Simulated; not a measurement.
**Band edges of zincblende CdTe (F-43m) under hydrostatic pressure**

Cell and atoms are relaxed with PBEsol to each stress (compression positive); bands and masses by PBEsol with spin-orbit coupling, rigid bands (plane waves, PAW).

Space group F-43m (No. 216); a = 6.4892 Å, b = 6.4892 Å, c = 6.4892 Å, α = 90.00°, β = 90.00°, γ = 90.00°

| atom | site | symmetry | x | y | z |
|---|---|---|---|---|---|
| Cd | 4a | -43m | 0.0000 | 0.0000 | 0.0000 |
| Te | 4d | -43m | 0.7500 | 0.7500 | 0.7500 |
(The calculation used a cell of 2 atoms; values per cell refer to that cell.)

```csv
stress (GPa),ln(V/V₀) (%),gap (eV),mean mₑ*
-2.00,5.53,0.223,-
0,0,0.378,-
2.00,-4.35,0.505,0.063
5.00,-9.60,0.659,0.073
10.00,-16.35,0.858,0.085
```

 Masses are conductivity masses at 300 K in electron masses, harmonic means over x, y and z.

Question: Estimate the bulk modulus from the two loads next to zero.

Answer: B ≈ −Δp/Δln V = 4.00 GPa/9.88 % = 40 GPa (PBEsol), a mean over this interval.

Question: How fast does the gap move on either side of zero load?

Answer: Under tension, (0.223 − 0.378) eV over -2.00 GPa = 78 meV/GPa, or about -2.8 eV per unit ln V; under compression, (0.505 − 0.378) eV over 2.00 GPa = 64 meV/GPa, or about -2.9 eV per unit ln V. The two slopes part by 14 meV/GPa; gaps are resolved to about 0.01 eV, which allows 10 meV/GPa, so they differ.

Masses are those of dilute carriers in rigid bands with one relaxation time, without polarons. Third decimals of gaps are kept for the arithmetic. Every relaxation keeps the zincblende phase (space group F-43m under this load), so a transition, a distortion that breaks the symmetry or fracture can't show.
